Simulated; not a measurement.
Work function of faces of fcc Cu in PBE and in r2SCAN, in the program (plane waves, PAW). Symmetric slabs relaxed with PBE from ideal cuts in 1x1 cells (the lowest computed cut and spin start of each face; real faces may reconstruct in larger cells); r2SCAN values are single points on them, with the bulk at the same level. No spin-orbit coupling, no U.

| face | PBE (eV) | r2SCAN (eV) |
|---|---|---|
| (100) | 4.54 | 4.54 |
| (110) | 4.35 | 4.34 |
| (111) | 4.80 | 4.83 |
| (210) | 4.36 | 4.35 |
| (211) | 4.49 | 4.49 |
| (221) | 4.52 | ? |
| (310) | 4.36 | 4.35 |
| (311) | 4.42 | 4.42 |
| (320) | 4.37 | 4.36 |

Fit a straight line y = a·x + b by least squares to the 8 complete rows (x: PBE (eV); y: r2SCAN (eV)).

the means are x̄ = 4.4612 and ȳ = 4.4600; Σ(x − x̄)² = 0.16469 and Σ(x − x̄)(y − ȳ) = 0.17890, so a = 1.086 and b = ȳ − a·x̄ = -0.386. The largest residual is 0.006.

What does the line predict for the withheld row, (221), and what did the calculation give?

the line gives 4.52; the calculation gave 4.53, a miss of 0.01, of the size of the fitted rows' scatter and rounding.

The program is an electronic-structure code.
